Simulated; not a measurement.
A structure of (AlN)6/(TiN)6 rock salt (001) superlattice on TiN +1.0% (AlN held in this type, which need not be the stable form) off equilibrium:

```yaml
crystal:
  lattice:
    - [3.03287, 0.00000, 0.00000]
    - [0.00000, 3.03287, 0.00000]
    - [0.00000, 0.00000, 24.38977]
  atoms:
    - { symbol: Al, position: [0.00000, 0.00000, 0.00000] }
    - { symbol: N, position: [0.50000, 0.50000, 0.00000] }
    - { symbol: Al, position: [0.50000, 0.50000, 0.08020] }
    - { symbol: N, position: [0.00000, 0.00000, 0.08020] }
    - { symbol: Al, position: [0.00000, 0.00000, 0.16040] }
    - { symbol: N, position: [0.50000, 0.50000, 0.16040] }
    - { symbol: Al, position: [0.50000, 0.50000, 0.24060] }
    - { symbol: N, position: [0.00000, 0.00000, 0.24060] }
    - { symbol: Al, position: [0.00000, 0.00000, 0.32079] }
    - { symbol: N, position: [0.50000, 0.50000, 0.32079] }
    - { symbol: Al, position: [0.50000, 0.50000, 0.40099] }
    - { symbol: N, position: [0.00000, 0.00000, 0.40099] }
    - { symbol: Ti, position: [0.00000, 0.00000, 0.48433] }
    - { symbol: N, position: [0.50000, 0.50000, 0.48433] }
    - { symbol: Ti, position: [0.50000, 0.50000, 0.57079] }
    - { symbol: N, position: [0.00000, 0.00000, 0.57079] }
    - { symbol: Ti, position: [0.00000, 0.00000, 0.65726] }
    - { symbol: N, position: [0.50000, 0.50000, 0.65726] }
    - { symbol: Ti, position: [0.50000, 0.50000, 0.74373] }
    - { symbol: N, position: [0.00000, 0.00000, 0.74373] }
    - { symbol: Ti, position: [0.00000, 0.00000, 0.83020] }
    - { symbol: N, position: [0.50000, 0.50000, 0.83020] }
    - { symbol: Ti, position: [0.50000, 0.50000, 0.91667] }
    - { symbol: N, position: [0.00000, 0.00000, 0.91667] }
```

Computed with PBE (plane waves to 420 eV, PAW). No spin–orbit coupling; the runs are not spin-polarised. Its k-point mesh 12×12×2, Fermi–Dirac width 0.05 eV.

Q: What forces act on the atoms (eV/Å, in the order given), and what is the pressure?

A: 
```
atom     Fx     Fy      Fz
----  -----  -----  ------
Al1   0.000  0.000  -0.491
N2    0.000  0.000   1.205
Al3   0.000  0.000   0.007
N4    0.000  0.000   0.008
Al5   0.000  0.000   0.002
N6    0.000  0.000   0.005
Al7   0.000  0.000  -0.002
N8    0.000  0.000  -0.005
Al9   0.000  0.000  -0.007
N10   0.000  0.000  -0.008
Al11  0.000  0.000   0.491
N12   0.000  0.000  -1.205
Ti13  0.000  0.000   2.166
N14   0.000  0.000  -1.377
Ti15  0.000  0.000   0.195
N16   0.000  0.000  -0.119
Ti17  0.000  0.000  -0.315
N18   0.000  0.000   0.182
Ti19  0.000  0.000   0.315
N20   0.000  0.000  -0.182
Ti21  0.000  0.000  -0.195
N22   0.000  0.000   0.119
Ti23  0.000  0.000  -2.166
N24   0.000  0.000   1.377
```

Pressure: -6.28 GPa.
